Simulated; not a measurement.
The reference is SnTe in the rock salt structure (space group Fm-3m, No. 225; a = 6.409 Å).

(Cell as relaxed with PBE.)

Levels (PAW, earlier PAW set): PBE (420 eV, spin-orbit coupling left out); r2SCAN (500 eV, no spin-orbit coupling).

Each level relaxes its own structure.

```csv
base,PBE,r2SCAN
volume per atom,32.91 Å³,32.33 Å³
lattice parameter a,6.409 Å,6.371 Å
band gap,0.05 eV,0.13 eV
```

Modification: a hydrostatic pressure of 30 GPa.

```tsv
quantity	PBE	r2SCAN
shortest interatomic distance	2.855 Å	2.851 Å
band gap	zero	zero
```

PBE's shortest interatomic distance lies 0.004 Å above r2SCAN's (0.1 %); the two agree on the band gap. Neither level is exact; r2SCAN is the comparison here, not a measurement.

Spin-orbit coupling, missing from the scalar runs, can matter with Te. Load acts through the strain it causes; cell and atoms are relaxed under it. Stability against distortions was not tested. Competing high-pressure phases were not computed. All final runs are without spin polarisation. The zero or small gap of SnTe can change with the level of theory.
